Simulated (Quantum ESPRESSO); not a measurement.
# A self-consistent single point of a sheet of SnSe2 (3 atoms in the cell) with Quantum ESPRESSO

Level of theory: PBEsol, GBRV 1.5 ultrasoft (PBESOL) pseudopotentials (plane waves; Quantum ESPRESSO 7.5).

The input file:

```fortran
&control
  calculation = 'scf'
  prefix = 'SnSe2'
  outdir = './work'
  pseudo_dir = './'
  tprnfor = .true.
  tstress = .true.
/
&system
  ibrav = 0
  celldm(1) = 7.20451093
  nat = 3
  ntyp = 2
  ecutwfc = 40
  ecutrho = 200
  occupations = 'smearing'
  smearing = 'gauss'
  degauss = 0.019992
/
&electrons
  conv_thr = 1.0d-9
  mixing_beta = 0.3
/
ATOMIC_SPECIES
Sn   118.7100  sn_pbesol_v1.4.uspp.F.UPF
Se    78.9710  se_pbesol_v1.uspp.F.UPF
ATOMIC_POSITIONS crystal
Sn    0.02213900    0.02052700    0.50149200
Se    0.32562100    0.64689500    0.59016800
Se    0.65224000    0.33257800    0.40834000
K_POINTS automatic
5 5 1  0 0 0
CELL_PARAMETERS alat
   1.00000000     0.00000000     0.00000000
  -0.49999987     0.86602545     0.00000000
   0.00000000     0.00000000     4.48522019
```

Output (repeated stretches shortened):

```
     G-vector sticks info
     --------------------
     sticks:   dense  smooth     PW     G-vecs:    dense   smooth      PW
     Sum         721     583    163                69421    49769    7901

     bravais-lattice index     =            0
     lattice parameter (alat)  =       7.2045  a.u.
     unit-cell volume          =    1452.5395 (a.u.)^3
     number of atoms/cell      =            3
     number of atomic types    =            2
     number of electrons       =        26.00
     number of Kohn-Sham states=           17
     kinetic-energy cutoff     =      40.0000  Ry
     charge density cutoff     =     200.0000  Ry
     scf convergence threshold =      1.0E-09
     mixing beta               =       0.3000
     number of iterations used =            8  plain     mixing
     Exchange-correlation= SLA  PW   PSX  PSC
                           (   1   4  10   8   0   0   0)

     crystal axes: (cart. coord. in units of alat)
               a(1) = (   1.000000   0.000000   0.000000 )
               a(2) = (  -0.500000   0.866025   0.000000 )
               a(3) = (   0.000000   0.000000   4.485220 )

     reciprocal axes: (cart. coord. in units 2 pi/alat)
               b(1) = (  1.000000  0.577350 -0.000000 )
               b(2) = (  0.000000  1.154700  0.000000 )
               b(3) = (  0.000000 -0.000000  0.222954 )

     ./sn_pbesol_v1.4.uspp.F.UPF
     Pseudo is Ultrasoft + core correction, Zval = 14.0
     Using radial grid of  891 points,  6 beta functions with:
     Q(r) pseudized with  8 coefficients,  rinner =    1.350   1.350   1.350
                                                       1.350   1.350

     ./se_pbesol_v1.uspp.F.UPF
     Pseudo is Ultrasoft + core correction, Zval =  6.0
     Using radial grid of  877 points,  6 beta functions with:
     Q(r) pseudized with  8 coefficients,  rinner =    1.300   1.300   1.300
                                                       1.300   1.300

     atomic species   valence    mass     pseudopotential
     Sn               14.00   118.71000     Sn( 1.00)
     Se                6.00    78.97100     Se( 1.00)

     No symmetry found

   Cartesian axes

     site n.     atom                  positions (alat units)
         1        Sn     tau(   1) = (   0.0118755   0.0177769   2.2493020  )
         2        Se     tau(   2) = (   0.0021736   0.5602275   2.6470334  )
         3        Se     tau(   3) = (   0.4859510   0.2880210   1.8314948  )

     number of k points=    13  Gaussian smearing, width (Ry)=  0.0200
                       cart. coord. in units 2pi/alat
        k(    1) = (   0.0000000   0.0000000   0.0000000), wk =   0.0800000
        k(    2) = (   0.0000000   0.2309401   0.0000000), wk =   0.1600000
        k(    3) = (   0.0000000   0.4618802   0.0000000), wk =   0.1600000
   [... 10 lines left out ...]

     Dense  grid:    69421 G-vectors     FFT dimensions: (  36,  36, 150)

     Smooth grid:    49769 G-vectors     FFT dimensions: (  30,  30, 135)

     Initial potential from superposition of free atoms

     starting charge      24.9998, renormalised to      26.0000

     negative rho (up, down):  1.935E-04 0.000E+00

     Self-consistent Calculation

     iteration #  1     ecut=    40.00 Ry     beta= 0.30
     Davidson diagonalization with overlap
     ethr =  1.00E-02,  avg # of iterations =  3.0

     negative rho (up, down):  1.204E-04 0.000E+00

     total energy              =    -245.55025244 Ry
     estimated scf accuracy    <       0.47160448 Ry

     iteration #  2     ecut=    40.00 Ry     beta= 0.30
     Davidson diagonalization with overlap
     ethr =  1.81E-03,  avg # of iterations =  2.0

     negative rho (up, down):  1.619E-04 0.000E+00

     total energy              =    -245.56139464 Ry
     estimated scf accuracy    <       0.10131582 Ry

     iteration #  3     ecut=    40.00 Ry     beta= 0.30
     Davidson diagonalization with overlap
     ethr =  3.90E-04,  avg # of iterations =  2.8

     negative rho (up, down):  2.008E-04 0.000E+00

     total energy              =    -245.57722658 Ry
     estimated scf accuracy    <       0.01158644 Ry

   [... 7 blocks of this kind left out ...]

     iteration # 11     ecut=    40.00 Ry     beta= 0.30
     Davidson diagonalization with overlap
     ethr =  2.05E-10,  avg # of iterations =  6.3

     negative rho (up, down):  2.919E-04 0.000E+00

     total energy              =    -245.57899518 Ry
     estimated scf accuracy    <          3.8E-09 Ry

     iteration # 12     ecut=    40.00 Ry     beta= 0.30
     Davidson diagonalization with overlap
     ethr =  1.48E-11,  avg # of iterations =  7.1

     negative rho (up, down):  2.953E-04 0.000E+00

     End of self-consistent calculation

          k = 0.0000 0.0000 0.0000 (  6275 PWs)   bands (ev):

   -22.6749 -22.6661 -22.6287 -22.6171 -22.6147 -15.3120 -13.7976  -7.1444
    -2.6630  -2.3471  -2.0159  -1.6959  -1.5078   0.0360   1.4210   2.8938
     3.2093

          k = 0.0000 0.2309 0.0000 (  6205 PWs)   bands (ev):

   -22.6941 -22.6540 -22.6267 -22.6156 -22.6111 -14.9232 -13.5368  -7.3806
    -4.3806  -3.1730  -2.9142  -2.4258  -1.5822   0.6724   2.3950   3.6997
     3.8240

   [... 11 blocks of this kind left out ...]

     the Fermi energy is    -1.0668 ev

!    total energy              =    -245.57899520 Ry
     estimated scf accuracy    <          3.8E-10 Ry
     smearing contrib. (-TS)   =      -0.00021669 Ry
     internal energy E=F+TS    =    -245.57877851 Ry

     The total energy is F=E-TS. E is the sum of the following terms:
     one-electron contribution =    -646.58757940 Ry
     hartree contribution      =     330.62598626 Ry
     xc contribution           =    -101.44653569 Ry
     ewald contribution        =     171.82935031 Ry

     convergence has been achieved in  12 iterations

     negative rho (up, down):  2.953E-04 0.000E+00

     Forces acting on atoms (cartesian axes, Ry/au):

     atom    1 type  1   force =    -0.01497934   -0.02867908   -0.02640757
     atom    2 type  2   force =     0.00181567    0.02161326    0.02786052
     atom    3 type  2   force =     0.01316367    0.00706582   -0.00145295

     Total force =     0.056711     Total SCF correction =     0.000033

     negative rho (up, down):  2.953E-04 0.000E+00
          total   stress  (Ry/bohr**3)                   (kbar)     P=        5.49
   0.00001754   0.00000396  -0.00002370            2.58        0.58       -3.49
   0.00000396   0.00003786   0.00002799            0.58        5.57        4.12
  -0.00002370   0.00002799   0.00005658           -3.49        4.12        8.32

   JOB DONE.
```

The run converged in 12 iterations.

The starting cell was generated: these elements placed on a structure prototype, without a prior relaxation; it need not be a known phase or ordering of this composition. Its atoms were displaced at random. Forces in this geometry exceed 1 eV/Å.

Cost on one core of a shared machine: roughly 30 s.
